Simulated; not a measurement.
Start from Nb in the bcc (W type) structure (space group Im-3m, No. 229; relaxed with 0.1 eV smearing).

```
Nb
1.0
   -1.63646     1.63646     1.63646
    1.63646    -1.63646     1.63646
    1.63646     1.63646    -1.63646
Nb
1
Direct
  0.00000   0.00000   0.00000
```

Cartesian axes are those of the cell as printed.

Computed with an electronic-structure code, PBEsol, PAW, cutoff 420 eV, spin-orbit coupling left out.

Base values:

| Property | Value |
|---|---|
| Shortest interatomic distance | 2.834 Å |
| Pressure | 0.0 GPa |

One thing is altered: uniaxial strain ε_zz = −2.00 %, all other strain components held at zero; the atoms relax in the strained cell.

Q: What does the calculation give for the pressure after the change?

A: The pressure (mean of the normal stresses, compression positive) goes from zero to 3.8 GPa.

Q: What does the calculation give for the energy relative to the base after the change?

A: The energy goes up by 5.9 meV/atom.

Stability against distortions was not tested. The final runs are not spin-polarised.
